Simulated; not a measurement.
Base system: CdSe in the zinc blende structure (space group F-43m, No. 216).

```
CdSe
1.0
    0.00000     3.09821     3.09821
    3.09821     0.00000     3.09821
    3.09821     3.09821     0.00000
Cd Se
1 1
Cartesian
  0.00000   0.00000   0.00000
  1.54910   1.54910   1.54910
```

Cartesian axes are those of the cell as printed.

Computed with PBE, no spin-orbit coupling.

Base values:

```
Property                             Value
---------------------  -------------------
Valence-band top at Γ  0.00, 0.00, 0.00 eV
Band gap                           0.49 eV
```

It is then changed as follows: biaxial strain +0.42 %, plane normal [111], relaxed out of plane (Cartesian); in-plane vectors clamped, the third vector and the atoms free.

What happens to the valence-band top at Γ?

The valence-band top at Γ (three highest levels, from the VBM) goes from 0.00, 0.00, 0.00 eV to 0.00, -0.03, -0.03 eV.

Estimate the effect on the band gap.

The band gap decreases by 0.03 eV, from 0.49 eV to 0.46 eV.

No phonon test of stability was made.
